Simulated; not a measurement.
Take CdSe in the zinc blende structure (space group F-43m, No. 216) as the base.

```xyz
2
Lattice="0.0000 3.0410 3.0410 3.0410 0.0000 3.0410 3.0410 3.0410 0.0000" Properties=species:S:1:pos:R:3 pbc="T T T"
Se     4.5615     4.5615     4.5615
Cd     0.0000     0.0000     0.0000
```

Cartesian axes are those of the cell as printed.

Level of theory: plane-wave PAW DFT at the PBEsol level (unnamed code 420 eV), no spin-orbit coupling, earlier PAW set.

Before the change:

The band gap comes out as 0.48 eV and the valence-band top at Γ is 0.00, 0.00, 0.00 eV.

Perturbation: the symmetric strain tensor [-0.0070 0.0066 -0.0075; 0.0066 -0.0089 -0.0092; -0.0075 -0.0092 0.0097], atoms relaxed at fixed cell.

Predict the new band gap and valence-band top at Γ.

The band gap shrinks by 0.04 eV to 0.44 eV; the valence-band top at Γ (three highest levels, from the VBM) becomes 0.00, -0.03, -0.14 eV (base: 0.00, 0.00, 0.00 eV).

No phonon test of stability was made.
